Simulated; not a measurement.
Base system: Mg₂Sn (space group Fm-3m, No. 225; relaxed with 0.1 eV smearing).

```yaml
crystal:
  lattice:
    - [0.00000, 3.37356, 3.37356]
    - [3.37356, 0.00000, 3.37356]
    - [3.37356, 3.37356, 0.00000]
  atoms:
    - { symbol: Mg, position: [0.25000, 0.25000, 0.25000] }
    - { symbol: Mg, position: [0.75000, 0.75000, 0.75000] }
    - { symbol: Sn, position: [0.00000, 0.00000, 0.00000] }
```

Calculations: PBEsol (PAW, without spin-orbit coupling).

Base values:

```
Property   Result
--------  -------
Pressure  0.0 GPa
Band gap     zero
```

It is then changed as follows: an isotropic linear strain of +2.50 %; the atoms relax in the strained cell.

Q: Estimate the effect on the energy relative to the base.

A: The energy rises by 18 meV/atom.

Q: Predict the new pressure.

A: The pressure goes from zero to -2.7 GPa.

Q: What does the calculation give for the band gap after the change?

A: The band gap remains zero.

Whether these cells are dynamically stable was not tested.
